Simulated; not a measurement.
# Competing hops of interstitial N in wurtzite AlN, charge state -1

Consider interstitial N in wurtzite AlN, charge state -1. Computed with PBE, PAW (plane waves to 420 eV).

72-site cell at the relaxed PBE lattice, the Γ point alone, smearing 0.01 eV, spin-restricted, no finite-size correction. No zero-point or tunnelling terms. The charge state is imposed; whether it is stable for some Fermi level was not computed. Sites that were not tried may lie lower.

Barriers: single points on a 2×2×2 k-point mesh shifted by half a step along c at the bands' geometries (the listed barrier differs from its band's own by 0.08 eV, and is uncertain by at least as much).

```json
[
 {"Route": "several atoms move together, N the farthest", "Start site over the lowest site run (eV)": "0.00", "Hop (Å)": "1.82", "Forward barrier (eV)": "1.38", "Backward barrier (eV)": "1.38", "Neighbours at the start": "Al at 1.83, 2 Al at 1.87; N at 1.50 Å", "Neighbours at the saddle": "Al at 1.78, Al at 1.86; N at 1.98, N at 2.02 Å", "Saddle order": "not checked, on a symmetry element", "Forward, on the band's own sampling (eV)": "1.31"}
]
```

Paths come from climbing-image nudged elastic band runs.  A band can be held on a symmetry element, so unchecked saddle points there may be too high. A further band (several atoms move together, N the farthest, 2.54 Å) gave 1.62 eV forward on its own sampling and 1.88 eV on the denser mesh, so the Γ point alone is too coarse for it, and a shoulder points to a second hump between its images, so it is not taken as a result.
